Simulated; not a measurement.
Structure of molten Ga₂₈O₄₂ (periodic cell): The frame is taken from the liquid, at a set temperature of 2400 K (mean kinetic temperature of the stretch 2434 K), run with the CHGNet potential and a short-range wall. O atoms were pushed apart under 1.9 Å during the dynamics, to hinder bonds among them. The volume is set by the preparation, not predicted. It is a model cell: composition and starting density were chosen by hand, and all elements were melted together. Levels lie close to the Fermi energy in this frame, and no moments were tried. The stretch lasted under a few ps.

```xyz
70
Lattice="9.8512 0.0000 0.0000 0.0000 9.8512 0.0000 0.0000 0.0000 9.8512" Properties=species:S:1:pos:R:3 pbc="T T T"
Ga     0.1096     5.1658     0.1334
Ga     8.8288     8.1205     3.4810
Ga     5.9544     3.7164     3.8616
Ga     0.7189     2.0027     0.6133
Ga     3.7757     6.3102     3.9952
Ga     0.7999     0.5376     3.9509
Ga     7.8107     1.0852     5.3901
Ga     5.1168     9.6263     6.1392
Ga     3.4919     0.8444     1.4431
Ga     8.7862     3.1739     2.8141
Ga     6.1195     7.0902     5.3456
Ga     3.8423     8.2384     0.3081
Ga     5.1699     3.2159     6.9616
Ga     7.7433     7.0491     1.0573
Ga     3.3926     1.5606     7.6363
Ga     7.8577     4.3221     6.6382
Ga     5.0139     5.6751     8.7264
Ga     1.4148     3.7737     6.9384
Ga     6.2559     4.1285     0.4618
Ga     9.8233     6.5005     7.6153
Ga     7.5323     8.1237     8.3550
Ga     2.1559     8.0986     2.5723
Ga     3.0436     7.5252     6.8385
Ga     2.9427     3.7211     1.8205
Ga     0.9285     5.8033     4.7832
Ga     5.6327     8.2872     2.7902
Ga     9.4346     0.6904     7.6524
Ga     2.4480     2.9774     4.2498
O      9.8154     4.4657     6.2932
O      2.3090     4.4370     5.3387
O      2.8551     9.7669     9.6824
O      8.6058     9.0873     7.1178
O      3.7621     7.4255     8.3807
O      4.1067     7.6204     2.0701
O      0.4223     8.3271     2.5097
O      9.1042     6.8476     9.6737
O      7.3708     8.0640     2.5495
O      4.7286     2.0614     8.6681
O      4.0793     4.2855     3.6675
O      7.7731     2.3421     4.0521
O      7.2694     8.8275     0.1401
O      4.0901     4.8011     7.4403
O      6.0543     8.0365     6.9102
O      4.2621     6.6186     5.7117
O      3.4275     9.6929     6.7574
O      8.9231     9.7243     4.6837
O      2.5323     9.7003     3.7432
O      5.5804     1.4468     5.6015
O      8.0512     6.5216     7.2188
O      0.1802     1.3374     2.2470
O      5.7515     9.0772     4.5034
O      0.8775     1.9935     5.0577
O      9.3344     6.2193     3.6301
O      3.6935     2.2293     2.8519
O      0.1390     0.4709     9.4981
O      6.7190     5.7543     0.1859
O      2.5209     2.4043     0.6327
O      6.2195     4.1265     5.6903
O      9.5824     3.5105     0.1267
O      0.7241     3.8766     2.4801
O      1.4664     5.4216     8.4710
O      5.1873     9.7261     1.4861
O      1.2206     7.1113     6.2381
O      4.4628     4.5416     0.6774
O      6.9431     3.8144     2.2436
O      1.5814     2.2105     7.9150
O      2.1548     6.7978     3.9657
O      6.4161     4.2093     8.1309
O      8.2739     2.2987     6.9280
O      5.7061     6.3386     3.4917
```

Calculation: PBE, scalar-relativistic without spin-orbit coupling (plane waves to 420 eV, PAW). Sampling: the zone centre alone; Fermi-Dirac width 0.1 eV; no spin polarisation. One k-point is coarse where levels lie close to the Fermi energy, as here: forces can move by some tenths of an eV/Å on a denser mesh.

**Question.** What static pressure (without the ions' kinetic part) does the frame have on this sampling and cutoff?

**Answer.** 0.15 GPa

**Question.** Give the DFT forces beside those of the CHGNet potential, and the mean absolute difference of the components.

**Answer.** 
```json
[
 {"atom": "Ga1", "Fx": "1.87", "Fy": "1.58", "Fz": "-0.96", "Fx CHGNet": "1.72", "Fy CHGNet": "1.44", "Fz CHGNet": "-0.73"},
 {"atom": "Ga2", "Fx": "1.66", "Fy": "-0.48", "Fz": "3.22", "Fx CHGNet": "1.52", "Fy CHGNet": "-0.70", "Fz CHGNet": "2.80"},
 {"atom": "Ga3", "Fx": "-0.14", "Fy": "-0.20", "Fz": "-0.53", "Fx CHGNet": "0.25", "Fy CHGNet": "-0.02", "Fz CHGNet": "-0.33"},
 {"atom": "Ga4", "Fx": "-0.57", "Fy": "-1.18", "Fz": "-1.16", "Fx CHGNet": "-0.37", "Fy CHGNet": "-0.83", "Fz CHGNet": "-0.86"},
 {"atom": "Ga5", "Fx": "4.57", "Fy": "-3.98", "Fz": "-0.54", "Fx CHGNet": "4.10", "Fy CHGNet": "-3.54", "Fz CHGNet": "-0.65"},
 {"atom": "Ga6", "Fx": "-0.29", "Fy": "0.12", "Fz": "-1.13", "Fx CHGNet": "-0.35", "Fy CHGNet": "0.27", "Fz CHGNet": "-1.52"},
 {"atom": "Ga7", "Fx": "-1.51", "Fy": "2.22", "Fz": "0.96", "Fx CHGNet": "-1.40", "Fy CHGNet": "2.17", "Fz CHGNet": "1.06"},
 {"atom": "Ga8", "Fx": "0.54", "Fy": "-0.51", "Fz": "-0.34", "Fx CHGNet": "0.64", "Fy CHGNet": "-0.74", "Fz CHGNet": "-0.04"},
 {"atom": "Ga9", "Fx": "0.84", "Fy": "0.77", "Fz": "0.29", "Fx CHGNet": "0.60", "Fy CHGNet": "0.81", "Fz CHGNet": "-0.03"},
 {"atom": "Ga10", "Fx": "1.46", "Fy": "-0.94", "Fz": "-0.80", "Fx CHGNet": "2.03", "Fy CHGNet": "-1.01", "Fz CHGNet": "-1.06"},
 {"atom": "Ga11", "Fx": "-0.79", "Fy": "0.23", "Fz": "-0.62", "Fx CHGNet": "-0.69", "Fy CHGNet": "0.16", "Fz CHGNet": "-0.90"},
 {"atom": "Ga12", "Fx": "0.52", "Fy": "2.09", "Fz": "-2.23", "Fx CHGNet": "0.26", "Fy CHGNet": "1.91", "Fz CHGNet": "-1.60"},
 {"atom": "Ga13", "Fx": "0.78", "Fy": "0.44", "Fz": "2.01", "Fx CHGNet": "0.98", "Fy CHGNet": "0.33", "Fz CHGNet": "1.83"},
 {"atom": "Ga14", "Fx": "-0.95", "Fy": "1.94", "Fz": "-1.39", "Fx CHGNet": "-1.06", "Fy CHGNet": "1.79", "Fz CHGNet": "-0.93"},
 {"atom": "Ga15", "Fx": "-3.05", "Fy": "-2.18", "Fz": "1.79", "Fx CHGNet": "-2.72", "Fy CHGNet": "-2.13", "Fz CHGNet": "1.74"},
 {"atom": "Ga16", "Fx": "0.79", "Fy": "-1.00", "Fz": "1.55", "Fx CHGNet": "0.49", "Fy CHGNet": "-0.82", "Fz CHGNet": "1.31"},
 {"atom": "Ga17", "Fx": "-1.07", "Fy": "-0.46", "Fz": "-0.17", "Fx CHGNet": "-0.57", "Fy CHGNet": "-0.60", "Fz CHGNet": "0.22"},
 {"atom": "Ga18", "Fx": "1.91", "Fy": "-0.53", "Fz": "1.88", "Fx CHGNet": "1.91", "Fy CHGNet": "-0.44", "Fz CHGNet": "1.96"},
 {"atom": "Ga19", "Fx": "-0.47", "Fy": "-3.62", "Fz": "1.30", "Fx CHGNet": "-0.50", "Fy CHGNet": "-3.00", "Fz CHGNet": "0.99"},
 {"atom": "Ga20", "Fx": "2.18", "Fy": "-0.38", "Fz": "-0.81", "Fx CHGNet": "2.18", "Fy CHGNet": "-0.43", "Fz CHGNet": "-0.71"},
 {"atom": "Ga21", "Fx": "-0.42", "Fy": "0.66", "Fz": "-2.15", "Fx CHGNet": "-0.48", "Fy CHGNet": "1.00", "Fz CHGNet": "-1.61"},
 {"atom": "Ga22", "Fx": "0.52", "Fy": "1.74", "Fz": "2.30", "Fx CHGNet": "0.70", "Fy CHGNet": "1.26", "Fz CHGNet": "2.16"},
 {"atom": "Ga23", "Fx": "-1.98", "Fy": "0.28", "Fz": "-2.78", "Fx CHGNet": "-1.72", "Fy CHGNet": "0.25", "Fz CHGNet": "-2.66"},
 {"atom": "Ga24", "Fx": "2.10", "Fy": "0.39", "Fz": "-0.79", "Fx CHGNet": "1.66", "Fy CHGNet": "0.27", "Fz CHGNet": "-0.73"},
 {"atom": "Ga25", "Fx": "-2.39", "Fy": "-1.18", "Fz": "0.83", "Fx CHGNet": "-2.02", "Fy CHGNet": "-0.79", "Fz CHGNet": "0.55"},
 {"atom": "Ga26", "Fx": "-0.61", "Fy": "3.02", "Fz": "0.70", "Fx CHGNet": "-0.49", "Fy CHGNet": "2.42", "Fz CHGNet": "0.38"},
 {"atom": "Ga27", "Fx": "0.71", "Fy": "2.64", "Fz": "2.92", "Fx CHGNet": "0.62", "Fy CHGNet": "2.28", "Fz CHGNet": "2.69"},
 {"atom": "Ga28", "Fx": "-0.71", "Fy": "-1.47", "Fz": "-0.40", "Fx CHGNet": "-0.78", "Fy CHGNet": "-1.45", "Fz CHGNet": "-0.53"},
 {"atom": "O29", "Fx": "-4.17", "Fy": "2.62", "Fz": "-1.03", "Fx CHGNet": "-4.10", "Fy CHGNet": "2.42", "Fz CHGNet": "-0.95"},
 {"atom": "O30", "Fx": "-1.02", "Fy": "0.33", "Fz": "1.05", "Fx CHGNet": "-1.12", "Fy CHGNet": "0.16", "Fz CHGNet": "0.89"},
 {"atom": "O31", "Fx": "0.55", "Fy": "-1.00", "Fz": "1.99", "Fx CHGNet": "0.94", "Fy CHGNet": "-1.14", "Fz CHGNet": "1.97"},
 {"atom": "O32", "Fx": "-0.27", "Fy": "-0.32", "Fz": "0.21", "Fx CHGNet": "-0.23", "Fy CHGNet": "-0.08", "Fz CHGNet": "0.43"},
 {"atom": "O33", "Fx": "2.59", "Fy": "-1.26", "Fz": "5.44", "Fx CHGNet": "2.01", "Fy CHGNet": "-1.23", "Fz CHGNet": "4.85"},
 {"atom": "O34", "Fx": "-4.18", "Fy": "-2.23", "Fz": "-0.86", "Fx CHGNet": "-3.91", "Fy CHGNet": "-1.87", "Fz CHGNet": "-1.00"},
 {"atom": "O35", "Fx": "0.32", "Fy": "1.20", "Fz": "-1.87", "Fx CHGNet": "0.24", "Fy CHGNet": "1.31", "Fz CHGNet": "-1.70"},
 {"atom": "O36", "Fx": "2.08", "Fy": "-1.45", "Fz": "0.53", "Fx CHGNet": "2.24", "Fy CHGNet": "-1.41", "Fz CHGNet": "0.08"},
 {"atom": "O37", "Fx": "0.69", "Fy": "-0.77", "Fz": "-1.29", "Fx CHGNet": "0.75", "Fy CHGNet": "-0.72", "Fz CHGNet": "-1.20"},
 {"atom": "O38", "Fx": "0.72", "Fy": "0.51", "Fz": "-1.74", "Fx CHGNet": "0.73", "Fy CHGNet": "0.73", "Fz CHGNet": "-2.29"},
 {"atom": "O39", "Fx": "0.03", "Fy": "1.84", "Fz": "-0.18", "Fx CHGNet": "-0.11", "Fy CHGNet": "1.13", "Fz CHGNet": "-0.37"},
 {"atom": "O40", "Fx": "-1.00", "Fy": "1.11", "Fz": "0.04", "Fx CHGNet": "-0.90", "Fy CHGNet": "1.03", "Fz CHGNet": "-0.02"},
 {"atom": "O41", "Fx": "-0.19", "Fy": "-2.12", "Fz": "-0.77", "Fx CHGNet": "-0.10", "Fy CHGNet": "-2.39", "Fz CHGNet": "-1.18"},
 {"atom": "O42", "Fx": "-0.91", "Fy": "-1.39", "Fz": "-0.55", "Fx CHGNet": "-0.83", "Fy CHGNet": "-1.32", "Fz CHGNet": "-0.38"},
 {"atom": "O43", "Fx": "0.22", "Fy": "1.32", "Fz": "1.42", "Fx CHGNet": "0.15", "Fy CHGNet": "1.58", "Fz CHGNet": "1.30"},
 {"atom": "O44", "Fx": "-0.13", "Fy": "1.25", "Fz": "0.40", "Fx CHGNet": "-0.04", "Fy CHGNet": "1.15", "Fz CHGNet": "0.52"},
 {"atom": "O45", "Fx": "-0.79", "Fy": "-0.42", "Fz": "0.21", "Fx CHGNet": "-0.84", "Fy CHGNet": "-0.36", "Fz CHGNet": "0.32"},
 {"atom": "O46", "Fx": "1.46", "Fy": "-2.12", "Fz": "-1.96", "Fx CHGNet": "1.47", "Fy CHGNet": "-2.09", "Fz CHGNet": "-2.04"},
 {"atom": "O47", "Fx": "-0.60", "Fy": "-1.18", "Fz": "-1.79", "Fx CHGNet": "-0.61", "Fy CHGNet": "-0.92", "Fz CHGNet": "-1.71"},
 {"atom": "O48", "Fx": "0.91", "Fy": "1.86", "Fz": "1.41", "Fx CHGNet": "0.99", "Fy CHGNet": "2.08", "Fz CHGNet": "1.74"},
 {"atom": "O49", "Fx": "-0.16", "Fy": "-1.34", "Fz": "-0.42", "Fx CHGNet": "0.24", "Fy CHGNet": "-1.52", "Fz CHGNet": "-0.24"},
 {"atom": "O50", "Fx": "-0.95", "Fy": "0.63", "Fz": "1.34", "Fx CHGNet": "-1.08", "Fy CHGNet": "0.32", "Fz CHGNet": "1.55"},
 {"atom": "O51", "Fx": "0.59", "Fy": "-2.38", "Fz": "-0.80", "Fx CHGNet": "0.51", "Fy CHGNet": "-2.40", "Fz CHGNet": "-0.67"},
 {"atom": "O52", "Fx": "2.16", "Fy": "0.95", "Fz": "-0.56", "Fx CHGNet": "1.98", "Fy CHGNet": "0.92", "Fz CHGNet": "-0.47"},
 {"atom": "O53", "Fx": "-0.75", "Fy": "0.10", "Fz": "1.36", "Fx CHGNet": "-0.85", "Fy CHGNet": "0.22", "Fz CHGNet": "1.44"},
 {"atom": "O54", "Fx": "-1.07", "Fy": "-1.14", "Fz": "0.20", "Fx CHGNet": "-0.88", "Fy CHGNet": "-0.65", "Fz CHGNet": "0.23"},
 {"atom": "O55", "Fx": "-0.40", "Fy": "0.92", "Fz": "-1.70", "Fx CHGNet": "-0.37", "Fy CHGNet": "1.02", "Fz CHGNet": "-1.88"},
 {"atom": "O56", "Fx": "0.39", "Fy": "4.29", "Fz": "-0.38", "Fx CHGNet": "-0.06", "Fy CHGNet": "3.60", "Fz CHGNet": "-0.19"},
 {"atom": "O57", "Fx": "-0.20", "Fy": "-0.29", "Fz": "-0.39", "Fx CHGNet": "-0.36", "Fy CHGNet": "-0.19", "Fz CHGNet": "0.10"},
 {"atom": "O58", "Fx": "0.97", "Fy": "1.03", "Fz": "-1.93", "Fx CHGNet": "0.84", "Fy CHGNet": "0.65", "Fz CHGNet": "-2.03"},
 {"atom": "O59", "Fx": "-1.77", "Fy": "-1.76", "Fz": "-0.10", "Fx CHGNet": "-1.58", "Fy CHGNet": "-1.39", "Fz CHGNet": "-0.42"},
 {"atom": "O60", "Fx": "1.11", "Fy": "0.80", "Fz": "0.75", "Fx CHGNet": "0.98", "Fy CHGNet": "0.75", "Fz CHGNet": "1.37"},
 {"atom": "O61", "Fx": "-2.58", "Fy": "0.08", "Fz": "0.46", "Fx CHGNet": "-2.92", "Fy CHGNet": "0.08", "Fz CHGNet": "0.33"},
 {"atom": "O62", "Fx": "-1.32", "Fy": "-0.09", "Fz": "-0.32", "Fx CHGNet": "-1.29", "Fy CHGNet": "-0.02", "Fz CHGNet": "-0.25"},
 {"atom": "O63", "Fx": "0.15", "Fy": "0.39", "Fz": "1.50", "Fx CHGNet": "-0.12", "Fy CHGNet": "0.30", "Fz CHGNet": "1.47"},
 {"atom": "O64", "Fx": "-0.98", "Fy": "0.43", "Fz": "-0.25", "Fx CHGNet": "-0.95", "Fy CHGNet": "0.56", "Fz CHGNet": "-0.35"},
 {"atom": "O65", "Fx": "0.77", "Fy": "-0.05", "Fz": "-0.90", "Fx CHGNet": "0.49", "Fy CHGNet": "-0.03", "Fz CHGNet": "-0.53"},
 {"atom": "O66", "Fx": "1.02", "Fy": "-0.15", "Fz": "-1.39", "Fx CHGNet": "0.77", "Fy CHGNet": "0.00", "Fz CHGNet": "-1.54"},
 {"atom": "O67", "Fx": "-0.52", "Fy": "1.60", "Fz": "-2.70", "Fx CHGNet": "-0.30", "Fy CHGNet": "1.39", "Fz CHGNet": "-2.54"},
 {"atom": "O68", "Fx": "1.20", "Fy": "-0.45", "Fz": "1.10", "Fx CHGNet": "1.44", "Fy CHGNet": "-0.58", "Fz CHGNet": "0.98"},
 {"atom": "O69", "Fx": "0.27", "Fy": "-2.15", "Fz": "-0.47", "Fx CHGNet": "0.34", "Fy CHGNet": "-2.10", "Fz CHGNet": "-0.40"},
 {"atom": "O70", "Fx": "0.23", "Fy": "0.80", "Fz": "2.00", "Fx CHGNet": "-0.06", "Fy CHGNet": "1.16", "Fz CHGNet": "1.99"}
]
```
(forces in eV/Å)
Mean absolute difference 0.196 eV/Å against an r.m.s. DFT component of 1.50 eV/Å.
